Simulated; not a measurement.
# MgO: strain along the normal

MgO (rock salt, Fm-3m, 9.621 Å³/atom at rest) under an equal strain ε in the (001) plane with the normal axis free, as in a coherent film. PBE in a plane-wave DFT program (PAW, default set), 420 eV, 13×13×13 Γ-centred mesh, Fermi-Dirac smearing 0.05 eV; ions are relaxed within the symmetry of each cell.

Here s stands for strain and y for normal strain.

| strain (%) | normal strain (%) |
|---|---|
| -3.00 | ? |
| -1.50 | 1.06 |
| -1.00 | 0.70 |
| -0.50 | 0.34 |
| 0.00 | 0.00 |
| 0.50 | -0.33 |
| 1.00 | -0.65 |
| 1.50 | -0.96 |

Question: Using a straight line, estimate the missing y at s = -3.00 from the other rows, showing the fit.

Answer: Means: s 0, y 0.023. About the means, the sum of products is -4.7150 and the sum of squares of s is 7.0000; the slope is their ratio. Least squares gives y = 0.023 - 0.6736·s. Residuals (row less fit): 0.027, 0.003, -0.020, -0.023, -0.016, 0.001, 0.027; standard error 0.023 (degrees of freedom: 5). The slope, -0.67 ± 0.01, is the elastic response of the normal axis, −2C12/C11 for this plane. At the withheld row, y = 0.023 - 0.6736 × (-3.0) = 2.044%. The calculation gives 2.22%, 0.176% above the prediction (5.5 % of the range of y in the table). The row lies outside the fitted rows, so this is an extrapolation. From the scatter of the fitted rows alone, a prediction at this place has a standard error of 0.036%, so the miss is 4.9 times that.

One order more, fitted to all 13 runs of the series, follows each within 0.01, so the miss is the next term of a smooth law. Rows are the converged runs of the series near zero and its far end; series whose fitted rows scatter by over a few per cent of the range, as at a crossing or softening among them, aren't shown in this form. Most that stay on the fit to the last digits aren't either.
